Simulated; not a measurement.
Start from MnSi (space group P2_13, No. 198; ferromagnetic).

MnSi is taken in the cubic space group P2₁3 (No. 198), Pearson symbol cP8. Cell: a = b = c = 4.560 Å, α = β = γ = 90.00°. Mn on 4a is coordinated by 4 Si at 2.321–2.402 Å and 3 Si at 2.534 Å and 6 Mn at 2.799 Å. Si on 4a is coordinated by 4 Mn at 2.321–2.402 Å and 3 Mn at 2.534 Å. (Neighbours: up to the widest gap in distance over summed covalent radii, below 1.35, at either atom; cation-cation and far metal-metal contacts left out.)

Method: Kohn–Sham DFT with the r2SCAN functional, run with PAW and 500 eV plane waves, scalar-relativistic without spin-orbit coupling, earlier PAW set.

Before the change:

```
Item                         Value
-------------------  -------------
Lattice parameter a        4.560 Å
Magnetic state       ferromagnetic
Largest site moment        2.19 μB
```

One thing is altered: cell and atoms relaxed at a pressure of 1.8 GPa.

Q: What does the calculation give for the lattice parameter a, magnetic state and largest site moment after the change?

A: The lattice parameter a falls by 0.014 Å to 4.546 Å; the magnetic state is still ferromagnetic; the largest site moment hardly moves (2.19 μB against 2.18 μB).

Other magnetic orders, which the real material may have, were not ruled out. Load acts through the strain it causes; cell and atoms are relaxed under it. Stability against distortions was not tested.
